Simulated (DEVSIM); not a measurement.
**abrupt In0.49Ga0.51P n-p junction**

System: abrupt In0.49Ga0.51P n-p junction, at 300 K.

```tsv
layer (left to right)	material	thickness (μm)	Nd (cm⁻³)	Na (cm⁻³)	τn (s)	τp (s)
1	In0.49Ga0.51P	2.30	3.2e16	-	4.8e-8	1.4e-9
2	In0.49Ga0.51P	56.0	-	2.5e14	4.8e-8	4.8e-8
```

Left contact: ohmic. Right contact: ohmic. Voltage is applied to the left contact. Recombination: SRH at mid-gap. Mobility is μmin + (μ − μmin)/(1 + (N/Nref)^α).

Constants are typed, rounded textbook-type inputs, not results; the design itself was drawn at random and stands for no fabricated device. Values at 300 K.

| parameter | In0.49Ga0.51P |
|---|---|
| gap (eV) | 1.89 |
| affinity (eV) | 4 |
| permittivity | 11.8 |
| Nc (cm⁻³) | 9e17 |
| Nv (cm⁻³) | 1.3e19 |
| μn (cm²/Vs) | 1500 |
| μp (cm²/Vs) | 80 |
| μn,min | 400 |
| μp,min | 15 |
| Nref,n | 2e16 |
| Nref,p | 1.5e17 |
| αn | 0.7 |
| αp | 0.8 |

Simulated with DEVSIM: 1D drift-diffusion, Boltzmann statistics, complete ionisation; no tunnelling, impact ionisation, image-force lowering or self-heating.

The potential step across the device at zero bias is 1.523 V, the largest field in the device at zero bias comes out as 13000 V/cm and the dark forward voltage at 1 A/cm² comes out as 1.941 V.

Dark forward current:

(V (V), J (A/cm²)): (-0.05, -1.6e-14); (-0.25, -1.2e-12); (-0.40, -2.4e-11); (-0.60, -1.3e-9); (-0.75, -2.6e-8); (-0.95, -1.6e-6); (-1.10, -4.8e-5); (-1.30, -0.015); (-1.45, -0.11); (-1.65, -0.35); (-1.80, -0.64); (-2.00, -1.2); (-2.15, -1.7); (-2.35, -2.7)

Dark reverse current:

| V (V) | J (A/cm²) |
|---|---|
| 0.10 | 1.4e-14 |
| 0.25 | 2.8e-14 |
| 0.50 | 4.9e-14 |
| 0.75 | 6.8e-14 |
| 1.00 | 8.5e-14 |
| 1.50 | 1.2e-13 |
| 2.00 | 1.4e-13 |
| 2.50 | 1.7e-13 |
| 3.25 | 2.0e-13 |
| 4.00 | 2.4e-13 |
| 5.00 | 2.7e-13 |
